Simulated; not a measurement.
Base system: FeCo in the CsCl type structure (space group Pm-3m, No. 221; a = 2.8451 Å; ferromagnetic). Axes: x, y, z lie along the cube axes.

Method: PBE, no SOC.

For the base:

Shortest interatomic distance: 2.464 Å
Largest site moment: 2.81 μB

Now apply this change: a free-standing slab of 5 layers (10 atoms, 2 a layer) is cut normal to [110], with 15 Å of vacuum and the in-plane cell held at bulk.

### Question
How does this affect the shortest interatomic distance?

### Answer
The shortest interatomic distance decreases by 0.100 Å, from 2.464 Å to 2.364 Å.

### Question
How does this affect the change of the spacing d12 from its bulk value of 2.012 Å?

### Answer
The change of the spacing d12 from its bulk value of 2.012 Å comes out as -2.6 %.

### Question
What does the calculation give for the largest site moment after the change?

### Answer
The largest site moment goes up by 0.086 μB (2.81 μB → 2.89 μB).

### Question
Estimate the effect on the excess energy per area of both faces.

### Answer
The excess energy per area of both faces (slab less bulk energy over the cell's area: twice a surface energy) comes out as 4.6 J/m² (uncertain by up to 0.1 J/m²).

The magnetic state is the one reached from the starting moments; the real material's order can differ, and small cells can't hold many antiferromagnetic ones. The excess energy carries the mismatch between the slab's and the bulk's meshes. Whether these cells are dynamically stable was not tested.
